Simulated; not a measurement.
```cif
data_AlSb
_chemical_formula_sum 'Sb1 Al1'
_space_group_name_H-M_alt 'P 1'
_space_group_IT_number 1
_cell_length_a 4.31878
_cell_length_b 4.31878
_cell_length_c 4.31878
_cell_angle_alpha 60.000
_cell_angle_beta 60.000
_cell_angle_gamma 60.000
loop_
_space_group_symop_operation_xyz
  'x, y, z'
loop_
_atom_site_label
_atom_site_type_symbol
_atom_site_fract_x
_atom_site_fract_y
_atom_site_fract_z
_atom_site_occupancy
Sb1 Sb 0.25000 0.25000 0.25000 1
Al1 Al 0.00000 0.00000 0.00000 1
```

Dynamical quadrupoles are not included, which affects long acoustic waves in this non-centrosymmetric crystal. Spin-orbit coupling is not included.

Estimate the lattice thermal conductivity at 100 K from the linearised phonon Boltzmann equation (three-phonon plus isotope scattering), LDA density-functional theory (plane waves, PAW) (third-order constants from a 54-atom supercell out to 5.6 Å, harmonic mesh 6×6×6, k mesh 6×6×6, scattering mesh 15×15×15).

κ = 210 W/(m K). Four-phonon, boundary and defect scattering are left out; adding them would lower the computed value.

The program is an electronic-structure code.
